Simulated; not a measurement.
Output of an unnamed-code run (abridged):

```
WARN basis.ecutwfc = 420 eV, the default
WARN dft: RAYON_NUM_THREADS=1 ignored (pool sized by the plan → 1); use --threads N
Pseudopotentials: kind: paw
Pseudopotential: Sc, paw, valence charge 11
Pseudopotential: In, paw, valence charge 13
Crystal: 4 atoms, lattice volume = 90.863 Å³
Basis set: ecut = 420 eV, 1791 PW (Γ), exchange–correlation on 64×64×64 points (8 copies of the dense FFT grid, shifted against one another)
Bands: 30, of which v1, the nominal top of the filled ones, is band 25 counted from 1 (24 counted from 0)
Symmetry: 48 space group operations
Space group: Pm-3m (ITA 221), of the structure as read, at distance tolerance 4.5e-5 Å
k-points: 20 of 216
PAW frozen core: Sc, regenerated for the run's functional, and the local potential with it
PAW frozen core: In, regenerated for the run's functional, and the local potential with it
Initial density: superposition of atomic densities (chi_scale 0.1, normalization cell, long waves kept (reshape's long-wave potential 0.00 eV rms))
Initial wavefunctions: pseudopotential atomic-orbital guess
Eigensolver: davidson
Functional: x = pbesol(κ = 0.804, μ = 0.12345679012345678), c = pbesol(β = 0.046)
SCF iter   1: F=—  HF=-18690.322946 eV  |F-HF|=—  |Δ(HF+E_count)|=         —  Δρ=4.72e-2  dr2=5.24e0  ethr=3.10e-3  ⟨swp⟩=5.8  Hψ=2618  notcnv=0
all-band conjugate gradients solve this SCF's bands
preconditioner: auto → Kerker (q_TF=auto, 2.470 Å⁻¹)
SCF iter   2: F=—  HF=-18689.563550 eV  |F-HF|=—  |Δ(HF+E_count)|=   7.59e-1  Δρ=2.38e-2  dr2=1.38e0  ethr=3.10e-3  ⟨swp⟩=2.8  Hψ=1241  notcnv=0
preconditioner: auto → Resta (q_TF=auto, 2.470 Å⁻¹)
SCF iter   3: F=—  HF=-18689.322569 eV  |F-HF|=—  |Δ(HF+E_count)|=   2.41e-1  Δρ=5.69e-3  dr2=7.20e-2  ethr=2.76e-3  ⟨swp⟩=2.0  Hψ=775  notcnv=0
SCF iter   4: F=—  HF=-18689.308068 eV  |F-HF|=—  |Δ(HF+E_count)|=   1.45e-2  Δρ=7.08e-4  dr2=2.96e-4  ethr=1.44e-4  ⟨swp⟩=2.0  Hψ=896  notcnv=0
SCF iter   5: F=—  HF=-18689.308226 eV  |F-HF|=—  |Δ(HF+E_count)|=   1.59e-4  Δρ=1.47e-4  dr2=1.61e-5  ethr=5.92e-7  ⟨swp⟩=2.8  Hψ=1033  notcnv=0
SCF iter   6: F=—  HF=-18689.308229 eV  |F-HF|=—  |Δ(HF+E_count)|=   2.87e-6  Δρ=2.56e-5  dr2=4.94e-7  ethr=3.23e-8  ⟨swp⟩=2.0  Hψ=1080  notcnv=0
SCF iter   7: F=-18689.308229 eV  HF=-18689.308229 eV  |F-HF|=6.04e-9  |Δ(HF+E_count)|=   3.98e-8  Δρ=5.77e-6  dr2=2.99e-8  ethr=2.00e-10  ⟨swp⟩=5.5  Hψ=2341  notcnv=0
SCF 1 converged in 7 iterations: F = -18689.308229 eV  dr2 = 2.99e-8
SCF converged after 7 iterations
Free energy (F): -18689.308229 eV
Harris-Foulkes:  -18689.308229 eV  (|F-HF|=6.04e-9)
Internal energy: -18689.257165 eV  (E = F + TS)
E sigma→0 (E₀):  -18689.282697 eV
Entropy (-TS):   -0.051064 eV (-12.766 meV/atom)
Fermi energy:    11.833701 eV
--- Per-component energies (eV) ---
  E_band       = -160.353889
  E_kinetic    = 865.183721
  E_local      = -3608.235257  (includes V_loc(G=0)·N_el)
  E_nonlocal   = 1127.402783
  E_hartree    = 1416.511998
  E_xc         = -513.507489
  E_vxc        = -378.165628  (∫ρ·V_xc dr)
  E_paw        = -13377.472507  (= ΣΔE_a)
  E_vpaw       = -999.566659  (= ΣTr[D̂ρ^β])
  E_aug_tail   = 0.000463  (compensation charges beyond the density's cutoff)
  E_ewald      = -4599.977611
  E_core_change = 0.836736  (= ΣΔE_core)
  E_smearing   = -0.051064  (= −TS)
  E_closure    = -0.000000  (closes the sum)
  Σ components = -18689.308229   (vs F -18689.308229, Δ=0.00e0)
--- Forces (eV/Å), atoms counted from 1 ---
  atom   1  Sc    -0.00000000     0.00000000     0.00000000
   [... zero for the other atoms too ...]
  max |Σ_I F_I| component: 6.00e-29 eV/Å
--- Stress (GPa, compression-positive) ---
       -1.704058      -0.000000       0.000000
        0.000000      -1.704058       0.000000
        0.000000       0.000000      -1.704058
  P = ⅓ Tr σ = -1.7041 GPa (-17.041 kbar)
  The stress holds the Pulay correction. Without it, at fixed plane waves, as pw.x and ABINIT print it: P = -1.7221 GPa
--- Band table (eV; the first three rows and the last of 20) ---
  k-point 0: bands = ["-37.9126", "-16.6451", "-16.6451", "-16.6451", "-3.1218", "-3.0997", "-3.0997", "-3.0997", "-2.8686", "-2.8686", "-2.6668", "-2.6668", "-2.6668", "-2.5709", "-2.5709", "-2.3875", "-2.3602", "-2.3602", "-2.3602", "2.0175", [...]
  k-point 1: bands = ["-37.9125", "-16.6476", "-16.6452", "-16.6452", "-3.0906", "-3.0872", "-3.0579", "-3.0579", "-2.8596", "-2.8376", "-2.6759", "-2.6662", "-2.6662", "-2.5973", "-2.5701", "-2.4140", "-2.4140", "-2.4115", "-2.3602", "2.2389", [...]
  k-point 2: bands = ["-37.9124", "-16.6526", "-16.6454", "-16.6454", "-3.0712", "-3.0026", "-2.9416", "-2.9416", "-2.8384", "-2.7602", "-2.6954", "-2.6716", "-2.6716", "-2.6696", "-2.5704", "-2.5473", "-2.5473", "-2.4734", "-2.3601", "2.8898", [...]
  k-point 19: bands = ["-37.9119", "-16.6517", "-16.6517", "-16.6517", "-2.9669", "-2.9669", "-2.9669", "-2.9493", "-2.8583", "-2.8583", "-2.8583", "-2.6504", "-2.6504", "-2.6504", "-2.5993", "-2.5993", "-2.3970", "-2.3970", "-2.3970", "6.9595", [...]
```

The structure:

```
CELL_PARAMETERS angstrom
      4.49569     0.00000     0.00000
      0.00000     4.49569     0.00000
      0.00000     0.00000     4.49569
ATOMIC_POSITIONS crystal
  Sc 0.00000 0.00000 0.00000
  In 0.00000 0.50000 0.50000
  In 0.50000 0.00000 0.50000
  In 0.50000 0.50000 0.00000
```

Write an input that gives this output.

Other spellings and defaults could give the same log, and not every line can be read from it. The input that was run (DFT, PBEsol, plane waves, PAW files made with PBE):

Unnamed-code input:
```yaml
# ScIn3
crystal:
  lattice:
    - [4.495690, 0.000000, 0.000000]
    - [0.000000, 4.495690, 0.000000]
    - [0.000000, 0.000000, 4.495690]
  atoms:
    - { symbol: Sc, position: [0.000000, 0.000000, 0.000000] }
    - { symbol: In, position: [0.000000, 0.500000, 0.500000] }
    - { symbol: In, position: [0.500000, 0.000000, 0.500000] }
    - { symbol: In, position: [0.500000, 0.500000, 0.000000] }
kpoints:
  mp_grid: { grid: [6, 6, 6] }
hamiltonian:
  xc: pbesol
  pseudopotentials: { paw: { folder: ./paw }, kind: paw }
scf:
  occupations: { method: fermi_dirac, width: 0.0073 Ry }
output:
  forces: true
  eigenvalues: true
  stress: true
```

The starting cell comes from a database of computed structures (which also holds hypothetical and non-ambient phases and stackings), without a prior relaxation at this level. The unnamed code's pressure includes its estimate of the finite-basis (Pulay) stress.

The unnamed code is a program for electronic structure.
